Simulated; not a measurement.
Take ZnS (space group R3m, No. 160; a = 3.7838 Å, c = 27.8997 Å (hexagonal axes)) as the base.

Computed with an electronic-structure code, PBEsol, PAW, cutoff 420 eV, without spin-orbit coupling.

Before the change:

Width of the top valence band: 1.67 eV
Pressure: 0.00 GPa
Valence-band top at Γ: 0.00, 0.00, -0.06 eV
Gap character: direct at Γ

Perturbation: the cell is scaled by 1.0098 in all directions, atoms relaxed at fixed cell.

Task: How does this affect the width of the top valence band, pressure, valence-band top at Γ and gap character?

Result: The width of the top valence band drops by 0.08 eV to 1.59 eV; the pressure (mean of the normal stresses, compression positive) goes from zero to -2.15 GPa; the valence-band top at Γ (three highest levels, from the VBM) remains 0.00, 0.00, -0.06 eV; the gap character remains direct at Γ.

The cells carry an imposed strain or load. Whether these cells are dynamically stable was not tested. This is not the structure that ZnS has at room temperature and ambient pressure.
